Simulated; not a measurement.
Start from HfN in the rock salt structure (space group Fm-3m, No. 225; a = 4.502 Å; relaxed with 0.1 eV smearing). Axes: x, y, z lie along the cube axes.

Calculations: PBEsol, no spin-orbit coupling.

Before the change:

```
Quantity                        Result
-----------------------------  -------
Shortest interatomic distance  2.251 Å
```

Perturbation: the cell is stretched by 2.50 % along z with no lateral relaxation, atoms relaxed at fixed cell.

Q: Predict the new stress.

A: The stress (xx, yy, zz, yz, xz, xy; compression positive) amounts to (-2.6, -2.6, -13.6, 0.0, 0.0, 0.0) GPa.

Q: How does this affect the energy relative to the base?

A: The energy goes up by 13 meV/atom.

The cells carry an imposed strain or load. Stability against distortions was not tested. The final runs are not spin-polarised. An odd electron count without spin: HfN.
